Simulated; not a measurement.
Consider ZrS₂ in the CdI2 type structure (space group P-3m1, No. 164; a = 3.578 Å, c = 5.540 Å; layered, stacked along the Cartesian z axis). Axes: x lies along a and z along c of the hexagonal cell.

Computed with plane-wave PAW DFT at the PBEsol-D3(BJ) level (unnamed code 420 eV), no spin-orbit coupling.

For the base:

* **Pressure**: 0.0 kbar
* **Band gap**: 0.29 eV
* **Valence-band top at Γ**: 0.00, -0.35, -0.35 eV
* **Smallest direct gap**: 1.22 eV

Modification: uniaxial strain ε_yy = −2.11 %, all other strain components held at zero; the atoms relax in the strained cell.

What happens to the pressure, band gap, energy relative to the base, valence-band top at Γ and smallest direct gap?

The pressure (mean of the normal stresses, compression positive) goes from zero to 13.7 kbar; the band gap falls by 0.14 eV, from 0.29 eV to 0.15 eV; the energy increases by 4.2 meV/atom; the valence-band top at Γ (three highest levels, from the VBM) changes from 0.00, -0.35, -0.35 eV to 0.00, -0.24, -0.37 eV; the smallest direct gap falls by 0.12 eV (1.22 eV → 1.10 eV).

Stability against distortions was not tested. The zero or small gap of ZrS2 can change with the level of theory.
